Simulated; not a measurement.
Hg (R-3m, No. 166) was calculated with PBE-D3(BJ) (PAW).

Output (set-up and result lines):

```
Crystal: 1 atoms, lattice volume = 25.150 Å³
Basis set: ecut = 520 eV, 669 PW (Γ), exchange–correlation on 48×48×48 points (8 copies of the dense FFT grid, shifted against one another)
Bands: 14, of which v1, the nominal top of the filled ones, is band 10 counted from 1 (9 counted from 0)
Symmetry: 12 space group operations
Space group: R-3m (ITA 166), of the structure as read, at distance tolerance 2.9e-5 Å
k-points: 781 of 8000
Functional: x = pbe(κ = 0.804, μ = 0.2195149727645171), c = pbe(β = 0.06672455060314922)
SCF iter   1: F=—  HF=-13813.834996 eV  |F-HF|=—  |Δ(HF+E_count)|=         —  Δρ=8.25e-4  dr2=6.12e-5
SCF iter   2: F=—  HF=-13813.835470 eV  |F-HF|=—  |Δ(HF+E_count)|=   4.73e-4  Δρ=4.86e-4  dr2=3.06e-5
  ...
SCF iter   6: F=—  HF=-13813.835502 eV  |F-HF|=—  |Δ(HF+E_count)|=   1.38e-8  Δρ=2.59e-6  dr2=1.67e-9
SCF iter   7: F=-13813.835502 eV  HF=-13813.835502 eV  |F-HF|=2.55e-11  |Δ(HF+E_count)|=  4.29e-10  Δρ=4.17e-7  dr2=3.14e-11
SCF 1 converged in 7 iterations: F = -13813.835502 eV  dr2 = 3.14e-11
SCF converged after 7 iterations
Free energy (F): -13813.835502 eV
Internal energy: -13813.832769 eV  (E = F + TS)
E sigma→0 (E₀):  -13813.834136 eV
Fermi energy:    13.704770 eV
--- Stress (GPa, compression-positive) ---
        0.010240       0.000000      -0.000845
       -0.000000       0.012121       0.000000
       -0.000845       0.000000       0.011741
  P = ⅓ Tr σ = 0.0114 GPa (0.114 kbar)
```

Write an input file that produces this run.

This is not unique; one that fits is 
Input:
```yaml
crystal:
  lattice:
    - [2.4442464963, -1.8127548678, -0.0490773594]
    - [2.4442464963, 1.8127548678, -0.0490773594]
    - [1.1573361828, 0.0, 2.8148539381]
  atoms:
    - { symbol: Hg, position: [0.0, 0.0, 0.0] }
basis:
  ecutwfc: 520
  ecutrho_ratio: 4
  xc_grid: 2
kpoints:
  mp_grid: { grid: [20, 20, 20] }
hamiltonian:
  xc: pbe
  dispersion: d3bj
  pseudopotentials: { kind: paw }
scf:
  occupations: { method: fermi_dirac, width: 0.05 }
  convergence: { dr2_threshold: 0.0000000001 }
output:
  forces: false
  stress: true
  eigenvalues: true
```

Note: the relaxation could not lower the start's symmetry, so the cell can be a saddle point above a distorted one.
